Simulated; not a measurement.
Input:

End structure of the (30-32) surface of hcp Cd in its 1x1 cell, outermost plane spacing 0.84 Å in the ideal cut:

```yaml
crystal:
  lattice:
    - [3.03503, 0.00000, 0.00000]
    - [0.00000, 17.92592, 0.00000]
    - [0.00000, 0.00000, 26.50000]
  atoms:
    - { symbol: Cd, position: [0.00000, 0.97471, 0.29610] }
    - { symbol: Cd, position: [0.50000, 0.11238, 0.33301] }
    - { symbol: Cd, position: [0.50000, 0.60864, 0.31956] }
    - { symbol: Cd, position: [0.00000, 0.74891, 0.35186] }
    - { symbol: Cd, position: [0.00000, 0.24990, 0.36288] }
    - { symbol: Cd, position: [0.50000, 0.38699, 0.39188] }
    - { symbol: Cd, position: [0.50000, 0.88986, 0.38156] }
    - { symbol: Cd, position: [0.00000, 0.03006, 0.42634] }
    - { symbol: Cd, position: [0.00000, 0.53200, 0.40822] }
    - { symbol: Cd, position: [0.50000, 0.67556, 0.44779] }
    - { symbol: Cd, position: [0.50000, 0.17612, 0.45859] }
    - { symbol: Cd, position: [0.00000, 0.31739, 0.49267] }
    - { symbol: Cd, position: [0.00000, 0.82348, 0.47819] }
    - { symbol: Cd, position: [0.50000, 0.96152, 0.52181] }
    - { symbol: Cd, position: [0.50000, 0.46762, 0.50733] }
    - { symbol: Cd, position: [0.00000, 0.60889, 0.54141] }
    - { symbol: Cd, position: [0.00000, 0.10944, 0.55221] }
    - { symbol: Cd, position: [0.50000, 0.25301, 0.59178] }
    - { symbol: Cd, position: [0.50000, 0.75495, 0.57366] }
    - { symbol: Cd, position: [0.00000, 0.89515, 0.61844] }
    - { symbol: Cd, position: [0.00000, 0.39801, 0.60812] }
    - { symbol: Cd, position: [0.50000, 0.53511, 0.63712] }
    - { symbol: Cd, position: [0.50000, 0.03609, 0.64814] }
    - { symbol: Cd, position: [0.00000, 0.17637, 0.68044] }
    - { symbol: Cd, position: [0.00000, 0.67263, 0.66699] }
    - { symbol: Cd, position: [0.50000, 0.81030, 0.70390] }
```

Model: 26-atom slab, 10.1 Å thick at the start (thin: gaps and levels are the slab's own), 12x3x1 mesh, Fermi-Dirac 0.1 eV, dipole correction, all atoms relaxed (they moved by up to 1.5 Å, the middle layers too, so the slab is rebuilt throughout with no bulk-like interior, and its work function and surface energy are those of this thin rebuilt slab, not of a thick crystal's face); held to the start's symmetry, so lower structures may exist; no spin, no spin-orbit, no U.

What work function of the top face does the program with PBE give?

3.90 eV

What surface energy (mean of both faces) does PBE give?

0.34 J/m²
